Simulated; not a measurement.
Consider BN in the zinc blende structure (space group F-43m, No. 216; a = 3.606 Å). Axes: x, y, z lie along the cube axes.

The values are results of PBEsol, scalar-relativistic without spin-orbit coupling, not measurements.

It is then changed as follows: every lattice vector is shortened by 0.50 %; the atoms relax in the strained cell.

**Question.** Predict the stress tensor and what it implies for the stiffness.

**Answer.** Stress of the strained cell less that of the base (GPa, compression positive):
```
   5.96    0.00    0.00
   0.00    5.96    0.00
   0.00    0.00    5.96
```

Then B = −ΔP/(ΔV/V₀) with ΔV/V₀ = -0.0149 gives secant stiffness values (nonlinear terms included at this strain): B ≈ 399 GPa.

No phonon test of stability was made.
